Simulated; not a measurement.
Start of a relaxation of Rh-slab on NbN(111), Nb-ended-slab (a run towards one local minimum of the spacing) (layers strained to one cell):

```xyz
37
Lattice="5.2569 0.0000 0.0000 -2.6285 4.5526 0.0000 0.0000 0.0000 34.8060" Properties=species:S:1:pos:R:3 pbc="T T T"
Nb     0.8762     1.5175     9.0000
Nb     0.8761     4.5526     9.0000
Nb    -1.7523     3.0351     9.0000
N     -0.8761     4.5526    10.2731
N      1.7523     3.0351    10.2731
N     -0.8761     1.5175    10.2731
Nb     0.0000     0.0000    11.5461
Nb     0.0000     3.0351    11.5461
Nb     2.6285     1.5175    11.5461
N      0.8762     1.5175    12.8192
N      0.8761     4.5526    12.8192
N     -1.7523     3.0351    12.8192
Nb    -0.8761     4.5526    14.0923
Nb     1.7523     3.0351    14.0923
Nb    -0.8761     1.5175    14.0923
N      0.0000     0.0000    15.3653
N      0.0000     3.0351    15.3653
N      2.6285     1.5175    15.3653
Nb     0.8762     1.5175    16.6384
Nb     0.8761     4.5526    16.6384
Nb    -1.7523     3.0351    16.6384
Rh     0.0000     1.5175    19.2412
Rh    -1.3142     3.7939    19.2412
Rh     2.6285     1.5175    19.2412
Rh     1.3142     3.7939    19.2412
Rh     0.0000     3.0351    21.4293
Rh     1.3142     0.7588    21.4293
Rh     2.6285     3.0351    21.4293
Rh     3.9427     0.7588    21.4293
Rh     1.3142     2.2763    23.6175
Rh     2.6285     0.0000    23.6175
Rh     3.9427     2.2763    23.6175
Rh     5.2569     0.0000    23.6175
Rh     0.0000     1.5175    25.8056
Rh    -1.3142     3.7939    25.8056
Rh     2.6285     1.5175    25.8056
Rh     1.3142     3.7939    25.8056
```

Level of theory: PBE+D3(BJ) (plane waves to 420 eV, PAW). No spin–orbit coupling; the runs are not spin-polarised. Its k-point mesh 7×7×1, Fermi–Dirac width 0.05 eV. A dipole correction is on.

Held fixed: the whole cell; x and y of atoms 30, 31, 32, 33, 34, 35, 36, 37 are held; free forces relaxed under 0.02 eV/Å.

Task: What does it relax into, and how much energy is released?

Result: The energy falls by 1.748 eV, and the end has space group P3, which the start had and the run cannot lower; the largest move of an atom within the cell is 0.284 Å (N17).

```xyz
37
Lattice="5.2569 0.0000 0.0000 -2.6285 4.5526 0.0000 0.0000 0.0000 34.8060" Properties=species:S:1:pos:R:3 pbc="T T T"
Nb     0.8889     1.4873     9.0926
Nb     0.8960     4.5788     9.0926
Nb    -1.7849     3.0392     9.0926
N     -0.8383     4.4829    10.3004
N      1.6730     3.0372    10.3004
N     -0.8347     1.5852    10.3004
Nb     0.0000     0.0000    11.5624
Nb     0.0000     3.0351    11.8110
Nb     2.6285     1.5175    11.5321
N      0.9484     1.4236    12.8961
N      0.9214     4.6622    12.8961
N     -1.8698     3.0195    12.8961
Nb    -0.8353     4.4615    14.1983
Nb     1.6530     3.0453    14.1983
Nb    -0.8177     1.5985    14.1983
N      0.0000     0.0000    15.5274
N      0.0000     3.0351    15.6491
N      2.6285     1.5175    15.4271
Nb     0.9202     1.5093    16.8110
Nb     0.8613     4.5949    16.8110
Nb    -1.7815     3.0011    16.8110
Rh    -0.0655     1.5216    19.0582
Rh    -1.2780     3.8486    19.0582
Rh     2.6285     1.5175    18.9685
Rh     1.3435     3.7351    19.0582
Rh     0.0000     3.0351    21.3000
Rh     1.3039     0.7800    21.3103
Rh     2.6520     3.0334    21.3103
Rh     3.9294     0.7392    21.3103
Rh     1.3142     2.2763    23.5072
Rh     2.6285     0.0000    23.5072
Rh     3.9427     2.2763    23.5072
Rh     5.2569     0.0000    23.4994
Rh     0.0000     1.5175    25.6922
Rh    -1.3142     3.7939    25.6922
Rh     2.6285     1.5175    25.7011
Rh     1.3142     3.7939    25.6922
```
